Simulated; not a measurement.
Take Si (space group I4_132, No. 214; a hypothetical phase, not in the database extracts checked; relaxed with 0.1 eV smearing) as the base.

```
CELL_PARAMETERS angstrom
     -3.19871     3.19871     3.19871
      3.19871    -3.19871     3.19871
      3.19871     3.19871    -3.19871
ATOMIC_POSITIONS crystal
  Si 0.00000 0.25000 0.50000
  Si 0.25000 0.50000 0.00000
  Si 0.50000 0.00000 0.25000
  Si 0.25000 0.25000 0.25000
```

Cartesian axes are those of the cell as printed.

All numbers come from PBEsol/PAW, scalar-relativistic without spin-orbit coupling.

Strains are applied to the cell and any free atomic positions relax.

One change was made to it. Results:

```tsv
quantity	base	after
band gap	zero	zero
energy relative to the base (free energy F)	0 meV/atom	+123 meV/atom
pressure	0.0 GPa	9.8 GPa
```

Which of these changes matches the shifts?
(A) isotropic strain +1.50 %
(B) isotropic strain −4.91 %
(C) uniaxial strain ε_yy = −1.28 %
(D) uniaxial strain ε_zz = +1.28 %

B, isotropic strain −4.91 %. For comparison, the energy relative to the base in the other runs: uniaxial strain ε_yy = −1.28 % gives +0.7 meV/atom; uniaxial strain ε_zz = +1.28 % gives +0.7 meV/atom; isotropic strain +1.50 % gives +8.9 meV/atom.

Stability against distortions was not tested.
